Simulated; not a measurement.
MoPt₂ (Immm, No. 71), treated with PBEsol (plane waves, PAW).

From the output:

```
Relaxation: its limit of steps is 80 (relax.max_steps)
Crystal: 3 atoms, lattice volume = 43.709 Å³
Basis set: ecut = 520 eV, 1185 PW (Γ), FFT grids on a1+a3, a2+a3, a3, exchange–correlation on 60×48×72 points (8 copies of the dense FFT grid, shifted against one another)
Bands: 30, of which v1, the nominal top of the filled ones, is band 25 counted from 1 (24 counted from 0)
Symmetry: 8 space group operations
Space group: Immm (ITA 71), of the structure as read, at distance tolerance 3.5e-5 Å
k-points: 1963 of 13824
Functional: x = pbesol(κ = 0.804, μ = 0.12345679012345678), c = pbesol(β = 0.046)
SCF iter   1: F=—  HF=-29666.303416 eV  |F-HF|=—  |Δ(HF+E_count)|=         —  Δρ=7.32e-3  dr2=1.79e-2
SCF iter   2: F=—  HF=-29666.302327 eV  |F-HF|=—  |Δ(HF+E_count)|=   1.09e-3  Δρ=3.71e-3  dr2=4.28e-3
  ...
SCF 1 converged in 6 iterations: F = -29666.301531 eV  dr2 = 1.63e-8
Crystal: 3 atoms, lattice volume = 43.709 Å³
Initial density: handed on by an earlier stage of this run
SCF 2 converged in 6 iterations: F = -29666.301531 eV  dr2 = 1.63e-11
Crystal: 3 atoms, lattice volume = 43.709 Å³
SCF 3 converged in 7 iterations: F = -29666.301593 eV  dr2 = 5.58e-13
Crystal: 3 atoms, lattice volume = 43.709 Å³
SCF 4 converged in 7 iterations: F = -29666.301594 eV  dr2 = 2.61e-15
Crystal: 3 atoms, lattice volume = 43.709 Å³
SCF iter   7: F=-29666.301594 eV  HF=-29666.301594 eV  |F-HF|=1.09e-11  |Δ(HF+E_count)|=  3.64e-12  Δρ=1.34e-9  dr2=5.01e-16
SCF iter   8: F=-29666.301594 eV  HF=-29666.301594 eV  |F-HF|=3.64e-12  |Δ(HF+E_count)|=  3.64e-12  Δρ=5.06e-10  dr2=8.60e-17
SCF 5 converged in 8 iterations: F = -29666.301594 eV  dr2 = 8.60e-17
SCF converged after 8 iterations
Free energy (F): -29666.301594 eV
Internal energy: -29666.286917 eV  (E = F + TS)
E sigma→0 (E₀):  -29666.294255 eV
Fermi energy:    24.070414 eV
--- Forces (eV/Å), atoms counted from 1 ---
  atom   1  Mo     0.00000000     0.00000000    -0.00000000
  atom   2  Pt     0.00000000    -0.00000000     0.00007240
  atom   3  Pt    -0.00000000     0.00000000    -0.00007240
--- Stress (GPa, compression-positive) ---
        6.474110       0.000000       0.000000
        0.000000       6.473676      -0.000000
        0.000000      -0.000000       6.477925
  P = ⅓ Tr σ = 6.4752 GPa (64.752 kbar)
```

Q: Write an input file that produces this run.

A: This is not unique; one that fits is 
Input:
```yaml
crystal:
  lattice:
    - [-1.3641023253, 1.9520102435, 4.1037742531]
    - [1.3641023253, -1.9520102435, 4.1037742531]
    - [1.3641023253, 1.9520102435, -4.1037742531]
  atoms:
    - { symbol: Mo, position: [0.0, 0.0, 0.0] }
    - { symbol: Pt, position: [0.6633826824, 0.6633826824, 0.0] }
    - { symbol: Pt, position: [0.3366173176, 0.3366173176, 0.0] }
basis:
  ecutwfc: 520
  ecutrho_ratio: 4
  xc_grid: 2
kpoints:
  mp_grid: { grid: [24, 24, 24] }
hamiltonian:
  xc: pbesol
  dispersion: none
  pseudopotentials: { kind: paw }
scf:
  occupations: { method: fermi_dirac, width: 0.05 }
output:
  forces: true
  stress: true
  eigenvalues: true
relax:
  f_tol: 0.004
  escape_saddle: false
  max_steps: 80
  cell: { stress_tol: 0.02, fix: [volume] }
```

The cell is one volume of an energy–volume scan, off the minimum.

The PAW data were made under PBE.

Note: the relaxation could not lower the start's symmetry, so the cell can be a saddle point above a distorted one.
